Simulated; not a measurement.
## How the smallest direct gap on the k points sampled of corundum Ga2O3 (metastable phase) moves with the method

No measured value is used here.

```tsv
level (code)	value (eV)
LDA+SOC	3.06
PBEsol+SOC	3.06
RPBE	[?]
r²SCAN+SOC	3.83
B3LYP (VWN-RPA form)	5.20
dielectric-dependent PBE hybrid	[?]
Hartree–Fock	14.15
```

**Question.** Fill in the missing entries.

**Answer.** 
- RPBE, value (eV): 3.21
- dielectric-dependent PBE hybrid, value (eV): 5.41

At these levels the smallest gap is indirect and lower: LDA+SOC 2.81, PBEsol+SOC 2.80, RPBE 2.96, r²SCAN+SOC 3.58, B3LYP (VWN-RPA form) 4.96, dielectric-dependent PBE hybrid 5.17, Hartree–Fock 13.94 eV. Computed values are for a static lattice. Levels without +SOC have no spin–orbit coupling; where heavier elements are present it shifts gaps, mostly down, and can invert bands.  The dielectric-dependent PBE hybrid took an exact-exchange fraction of 0.231 (1/ε∞ as computed). All values are at the same measured cell (atoms relaxed with PBEsol). Cutoffs and k meshes differ between the levels. The program's density-functional and Hartree–Fock values are scalar-relativistic unless marked +SOC, with PAW data made under PBE.
